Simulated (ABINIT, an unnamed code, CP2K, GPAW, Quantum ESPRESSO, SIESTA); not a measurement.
K₂S (Fm-3m, 3 atoms in the cell) computed with different codes at matched settings

Relaxation of cell and atoms.

```
K2S
1.0
    0.00000     3.73649     3.73649
    3.73649     0.00000     3.73649
    3.73649     3.73649     0.00000
K S
2 1
Cartesian
  1.86825   1.86825   1.86825
  5.60474   5.60474   5.60474
  0.00000   0.00000   0.00000
```

Shared settings, as the unnamed code writes them: kpoints.mp_grid.grid = 6 6 6; scf.occupations.method = fermi_dirac; scf.occupations.width = 0.05 eV. Potentials and cutoffs stand in the table.

| code | model | final volume (Å³/atom) | gap on the mesh (eV) | cutoff |
|---|---|---|---|---|
| SIESTA | GGA PBE, numerical atomic orbitals TZP, PseudoDojo PBE standard norm-conserving potentials (rewritten from UPF to PSML) | 34.53 | 2.042 | grid 400 Ry |
| Quantum ESPRESSO | PBE, GBRV 1.5 ultrasoft (PBE) pseudopotentials | 33.51 | 2.404 | 40 Ry |
| CP2K | PBE, GPW, DZVP-MOLOPT-SR-GTH basis, GTH-PBE potentials (GTH_POTENTIALS) | 34.73 | 2.377 | grid 500 Ry |
| GPAW | PBE, GPAW PAW datasets PBE (gpaw-data 1.0.1) | 34.55 | 2.331 | 600 eV |
| unnamed code | PBE, default PAW files | 34.70 | 2.317 | 420 eV |
| ABINIT | PBE, PAW (JTH v2.0 PBE PAW) | 34.78 | 2.310 | 21 Ha |

Gaps are read on the mesh.

The spread over the programs that give each value: final volume within 1.27 Å³/atom; gap on the mesh within 0.362 eV. Most of the volume spread comes from Quantum ESPRESSO alone (33.51 Å³/atom); the other five lie between 34.53 and 34.78. ABINIT's 34.78 equals the volume of the starting cell to the digits shown, so its cell hardly moved, and small differences from it say little. The Quantum ESPRESSO run used 40 Ry for the wavefunctions and 200 Ry for the density, without a convergence test, and other potentials than the rest, so its low volume shouldn't be read as a difference between the programs themselves. The residual pressure of about -0.15 GPa doesn't explain it: being negative, it would shrink the cell further.

SIESTA and CP2K use small atom-centred bases, whose incompleteness enters pressures, forces and empty levels differently from a plane-wave cutoff. The programs treat the finite-basis stress differently while the cell relaxes: the unnamed code adds an estimate of it, ABINIT smooths its cutoff (ecutsm).

The starting cell has typed, rounded lattice constants, without a prior relaxation at this level. Its lattice was rescaled by a random factor within 2.5 % of one.

Keys are those of the unnamed code.
